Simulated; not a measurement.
# Pd: transverse stress against strain

Pd (fcc, Fm-3m, 15.355 Å³/atom at rest, cube axes along x, y and z) under a strain ε along a cube axis (axis z), the other axes held. PBE in a plane-wave DFT program (PAW, default set), 420 eV, 29×29×29 Γ-centred mesh, Fermi-Dirac smearing 0.10 eV; ions are relaxed within the symmetry of each cell. Stress is positive for a compressed cell.

Here s stands for strain and y for stress xx.

```csv
strain (%),stress xx (GPa)
-3.00,?
-1.50,2.36
-1.00,1.54
-0.50,0.75
0.00,0.00
0.50,-0.73
1.00,-1.43
1.50,-2.10
```

The 7 complete rows are fitted with a straight line, y against s. Means: s 0, y 0.056. About the means, the sum of products is -10.400 and the sum of squares of s is 7.0000; the slope is their ratio. Least squares gives y = 0.056 - 1.4857·s. Residuals (row less fit): 0.075, -0.002, -0.049, -0.056, -0.043, 0.000, 0.073; standard error 0.061 (degrees of freedom: 5). The slope gives the elastic constant C12 = 149 ± 2 GPa.

### Question
Predict the withheld y at s = -3.00 from the fit, and compare with the calculation.

### Answer
y = 0.056 - 1.4857 × (-3.0) = 4.513 GPa. The calculation gives 5.01 GPa, 0.497 GPa above the prediction (7.0 % of the range of y in the table). The row lies outside the fitted rows, so this is an extrapolation. From the scatter of the fitted rows alone, a prediction at this place has a standard error of 0.094 GPa, so the miss is 5.3 times that.

One order more, fitted to all 13 runs of the series, follows each within 0.01, so the miss is the next term of a smooth law. In a metal these values are sensitive to mesh and smearing; energies are taken to zero smearing, stresses follow the free energy. Rows are the converged runs of the series near zero and its far end; series whose fitted rows scatter by over a few per cent of the range, as at a crossing or softening among them, aren't shown in this form. Most that stay on the fit to the last digits aren't either.
